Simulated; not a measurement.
A set of related cells and their band gap.

Cell A: Al2BN3 (Cmc2₁), 12 atoms in the cell; this is a structure built by hand that this text hasn't matched to a measured one, k-point mesh 8×8×8 on the run's own vectors.
```
CELL_PARAMETERS angstrom
      0.00000     0.00000    -4.68043
      4.45060    -2.55838     0.00000
     -4.45060    -2.55838     0.00000
ATOMIC_POSITIONS crystal
  B  0.50098 0.34641 0.34641
  B  0.00098 0.65359 0.65359
  N  0.15240 0.37336 0.37336
  N  0.65240 0.62664 0.62664
  Al 0.50448 0.66585 0.98821
  Al 0.00448 0.01179 0.33415
  N  0.09883 0.66479 0.95985
  N  0.59883 0.04015 0.33521
  Al 0.50448 0.98821 0.66585
  Al 0.00448 0.33415 0.01179
  N  0.09883 0.95985 0.66479
  N  0.59883 0.33521 0.04015
```

Cell B: AlB2N3 (Cmc2₁), 12 atoms in the cell; this is a structure built by hand that this text hasn't matched to a measured one, k-point mesh 8×8×8 on the run's own vectors.
```
CELL_PARAMETERS angstrom
      0.00000     0.00000    -4.41040
      4.15657    -2.38723     0.00000
     -4.15657    -2.38723     0.00000
ATOMIC_POSITIONS crystal
  Al 0.48901 0.67996 0.67996
  Al 0.98901 0.32004 0.32004
  N  0.91814 0.71179 0.71179
  N  0.41814 0.28821 0.28821
  B  0.50262 0.98536 0.33300
  B  0.00262 0.66700 0.01464
  N  0.86381 0.95408 0.33622
  N  0.36381 0.66378 0.04592
  B  0.50262 0.33300 0.98536
  B  0.00262 0.01464 0.66700
  N  0.86381 0.33622 0.95408
  N  0.36381 0.04592 0.66378
```

All numbers come from an electronic-structure code, plane waves with PAW, its PAW set soft_1, cutoff 420 eV, 500 eV for r2SCAN. The structures are at rest with PBE; other levels are single points on them. Neutral cells; Fermi-Dirac smearing of at most 0.05 eV in the solids, energies taken to zero width. The lattices are those relaxed with PBE, so at other levels the solids can be strained, which adds to the spread. The structures are the rest points that the relaxations reached, not proven lowest. A dispersion term ran beside these levels; it doesn't touch the electrons. Gaps are highest filled to lowest empty Kohn-Sham level on the run's k-point mesh, states of defects and surfaces included; edges off the mesh make the true gap smaller, and under 0.08 eV counts as none.

Q: Give the band gap (eV) at the level PBE, cell by cell.

A: 
```json
[
 {"cell": "A", "PBE": "4.71 (indirect)"},
 {"cell": "B", "PBE": "4.97 (direct)"}
]
```

With PBE the value of B exceeds that of A by 0.26 eV.

Q: Does the picture change with the functional?

A: 
| system | r2SCAN |
|---|---|
| A | 5.29 (indirect) |
| B | 5.53 (direct) |

With r2SCAN the value of B exceeds that of A by 0.24 eV.
